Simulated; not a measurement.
The reference is SnS$_{2}$ in the CdI2 type structure (space group P-3m1, No. 164; a = 3.6260 Å, c = 5.5735 Å; layered, stacked along the Cartesian z axis). Axes: x lies along a and z along c of the hexagonal cell.

All numbers come from PBEsol-D3(BJ), no spin-orbit coupling.

Base values:

The band gap is 0.96 eV and the shortest interatomic distance is 4.838 bohr.

The change: strain tensor (xx, yy, zz, yz, xz, xy) = (−0.89, −2.30, +1.19, +0.90, −1.93, +0.04) %, atoms relaxed at fixed cell.

Question: What happens to the energy relative to the base?

Answer: The energy rises by 8.1 meV/atom.

Question: Estimate the effect on the band gap.

Answer: The band gap goes up by 0.05 eV, from 0.96 eV to 1.01 eV.

Question: What does the calculation give for the shortest interatomic distance after the change?

Answer: The shortest interatomic distance decreases by 0.047 bohr to 4.791 bohr.

No phonon test of stability was made.
